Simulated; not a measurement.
## Response to strain in PtS2

Base system: PtS2 in the CdI2 type structure (space group P-3m1, No. 164; a = 3.584 Å, c = 4.657 Å; layered, stacked along the Cartesian z axis).

Strains are applied to the cell and any free atomic positions relax.

Computed with PBE-D3(BJ), without spin-orbit coupling.

Candidates:
(a) isotropic strain +2.50 %
(b) isotropic strain +1.50 %
(c) isotropic strain −2.00 %
(d) isotropic strain −2.50 %
(e) isotropic strain −3.00 %

Notes on the quantities. energy relative to the base: free energy F.

Q: Order them by energy relative to the base, lowest first.

A: (b) isotropic strain +1.50 % (+8.7 meV/atom), (c) isotropic strain −2.00 % (+17 meV/atom), (a) isotropic strain +2.50 % (+23 meV/atom), (d) isotropic strain −2.50 % (+28 meV/atom), (e) isotropic strain −3.00 % (+41 meV/atom)

No phonon test of stability was made. All final runs are without spin polarisation.
